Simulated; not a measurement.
# WC, response to strain

The parent structure is WC (space group P-6m2, No. 187; relaxed with 0.1 eV smearing).

```
WC
1.0
    2.91268     0.00000     0.00000
   -1.45634     2.52245     0.00000
    0.00000     0.00000     2.83536
W C
1 1
Direct
  0.00000   0.00000   0.00000
  0.66667   0.33333   0.50000
```

Cartesian axes are those of the cell as printed.

Strains are applied to the cell and any free atomic positions relax; under biaxial strain the out-of-plane vector relaxes too; under stress the whole cell relaxes.

All numbers come from DFT with r2SCAN, PAW potentials and a 500 eV plane-wave cutoff, no spin-orbit coupling.

Notes on the quantities. pressure: mean of the normal stresses, compression positive; energy relative to the base: free energy F.

```json
[
 {"case": "base", "pressure": "0.0 GPa", "energy relative to the base": "0 meV/atom", "shortest interatomic distance": "4.156 bohr"},
 {"case": "biaxial strain +4.29 %, plane normal [001], relaxed out of plane", "pressure": "-21.7 GPa", "energy relative to the base": "–", "shortest interatomic distance": "4.239 bohr"},
 {"case": "isotropic strain −0.59 %", "pressure": "7.5 GPa", "energy relative to the base": "+4.2 meV/atom", "shortest interatomic distance": "4.132 bohr"},
 {"case": "isotropic strain −0.52 %", "pressure": "6.5 GPa", "energy relative to the base": "+3.3 meV/atom", "shortest interatomic distance": "4.135 bohr"},
 {"case": "isotropic strain +2.58 %", "pressure": "-26.3 GPa", "energy relative to the base": "+73 meV/atom", "shortest interatomic distance": "4.264 bohr"},
 {"case": "isotropic strain +5.47 %", "pressure": "-46.0 GPa", "energy relative to the base": "+0.298 eV/atom", "shortest interatomic distance": "4.384 bohr"},
 {"case": "uniaxial strain ε_xx = +2.72 %", "pressure": "-9.6 GPa", "energy relative to the base": "+17 meV/atom", "shortest interatomic distance": "4.167 bohr"},
 {"case": "uniaxial strain ε_xx = +5.48 %", "pressure": "-17.7 GPa", "energy relative to the base": "+63 meV/atom", "shortest interatomic distance": "4.173 bohr"},
 {"case": "uniaxial stress, 2 GPa tension along x", "pressure": "–", "energy relative to the base": "+0.2 meV/atom", "shortest interatomic distance": "4.155 bohr"},
 {"case": "uniaxial stress, 0.5 GPa compression along x", "pressure": "–", "energy relative to the base": "0.0 meV/atom", "shortest interatomic distance": "4.156 bohr"}
]
```

Stability under load was not tested beyond the relaxation. All final runs are without spin polarisation.
